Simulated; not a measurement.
Starting structure for Si2H6 on the (110) surface of silicon (H on every dangling bond; a constructed slab, bottom: 2 Si), one in a cell of 42 Å², started at the site 'hollow H-H-H'.

```yaml
crystal:
  lattice:
    - [7.73575, 0.00000, 0.00000]
    - [0.00000, 5.47000, 0.00000]
    - [0.00000, 0.00000, 31.50000]
  atoms:
    - { symbol: Si, position: [0.25441, 0.49780, 0.34731] }
    - { symbol: Si, position: [0.75441, 0.49780, 0.34731] }
    - { symbol: Si, position: [0.00440, 0.25284, 0.34730] }
    - { symbol: Si, position: [0.50440, 0.25284, 0.34730] }
    - { symbol: Si, position: [0.00478, 0.00013, 0.40804] }
    - { symbol: Si, position: [0.50478, 0.00013, 0.40804] }
    - { symbol: Si, position: [0.25478, 0.75047, 0.40805] }
    - { symbol: Si, position: [0.75478, 0.75047, 0.40805] }
    - { symbol: Si, position: [0.25501, 0.50022, 0.46934] }
    - { symbol: Si, position: [0.75501, 0.50022, 0.46934] }
    - { symbol: Si, position: [0.00501, 0.25039, 0.46933] }
    - { symbol: Si, position: [0.50501, 0.25039, 0.46933] }
    - { symbol: Si, position: [0.00501, 0.00022, 0.53066] }
    - { symbol: Si, position: [0.50501, 0.00022, 0.53066] }
    - { symbol: Si, position: [0.25501, 0.75039, 0.53067] }
    - { symbol: Si, position: [0.75501, 0.75039, 0.53067] }
    - { symbol: Si, position: [0.25478, 0.50013, 0.59196] }
    - { symbol: Si, position: [0.75478, 0.50013, 0.59196] }
    - { symbol: Si, position: [0.00478, 0.25047, 0.59195] }
    - { symbol: Si, position: [0.50478, 0.25047, 0.59195] }
    - { symbol: Si, position: [0.00441, 0.99780, 0.65268] }
    - { symbol: Si, position: [0.50441, 0.99780, 0.65268] }
    - { symbol: Si, position: [0.25440, 0.75284, 0.65270] }
    - { symbol: Si, position: [0.75440, 0.75284, 0.65270] }
    - { symbol: H, position: [0.25457, 0.65600, 0.30831] }
    - { symbol: H, position: [0.75457, 0.65600, 0.30831] }
    - { symbol: H, position: [0.00453, 0.09475, 0.30829] }
    - { symbol: H, position: [0.50453, 0.09475, 0.30829] }
    - { symbol: H, position: [0.00457, 0.15600, 0.69169] }
    - { symbol: H, position: [0.50457, 0.15600, 0.69169] }
    - { symbol: H, position: [0.25453, 0.59476, 0.69171] }
    - { symbol: H, position: [0.75453, 0.59476, 0.69171] }
    - { symbol: Si, position: [0.15603, 0.51781, 0.78968] }
    - { symbol: Si, position: [0.85302, 0.51781, 0.78968] }
    - { symbol: H, position: [0.22332, 0.26163, 0.79044] }
    - { symbol: H, position: [0.22325, 0.64208, 0.75076] }
    - { symbol: H, position: [0.22330, 0.64976, 0.82782] }
    - { symbol: H, position: [0.78572, 0.39375, 0.82860] }
    - { symbol: H, position: [0.78579, 0.77402, 0.78887] }
    - { symbol: H, position: [0.78578, 0.38572, 0.75155] }
```

Computed with PBE with D3(BJ) dispersion (plane waves to 420 eV, PAW).

Slab: 40 atoms, 12.1 Å thick at the start with caps and adatoms under the adsorbate (thin: gaps and levels are the slab's own); k 3x4x1, smearing 0.01 eV, dipole-corrected; 16 atoms held, the rest relaxed; no symmetry held; no spin, no spin-orbit, no U. Held atoms (counted from 1): 1, 2, 3, 4, 5, 6, 7, 8, 9, 10, 11, 12, 25, 26, 27, 28.

### Question
Which atoms move most when this structure relaxes, how far, and what energy is gained?

### Answer
the energy falls by 0.14 eV. At the end no host atom lies within bonding distance. In D3-corrected PBE it is, or lies within 0.03 eV of, the lowest of the starts that converged. Moves over a fifth of the largest (Å, atoms counted from 1):

| atom | Δx | Δy | Δz |
|---|---|---|---|
| H39 | -1.34 | -1.75 | -0.24 |
| H36 | -1.68 | 0.51 | -0.22 |
| H38 | -0.08 | -1.46 | -0.44 |
| Si34 | -0.65 | -1.22 | -0.39 |
| H40 | -0.27 | -1.33 | -0.42 |
| H37 | -1.33 | -0.03 | -0.30 |
| Si33 | -1.04 | 0.08 | -0.45 |
| H35 | -0.38 | 0.64 | -0.82 |

Path of the relaxation:

```json
[
 {"step": "1", "E − E_final (eV)": "0.136", "largest force component (eV/Å)": "0.160"},
 {"step": "4", "E − E_final (eV)": "0.086", "largest force component (eV/Å)": "0.023"},
 {"step": "9", "E − E_final (eV)": "0.078", "largest force component (eV/Å)": "0.161"},
 {"step": "12", "E − E_final (eV)": "0.058", "largest force component (eV/Å)": "0.111"},
 {"step": "16", "E − E_final (eV)": "0.035", "largest force component (eV/Å)": "0.129"},
 {"step": "19", "E − E_final (eV)": "0.021", "largest force component (eV/Å)": "0.012"},
 {"step": "24", "E − E_final (eV)": "0.004", "largest force component (eV/Å)": "0.074"},
 {"step": "29", "E − E_final (eV)": "0.000", "largest force component (eV/Å)": "0.008"}
]
```
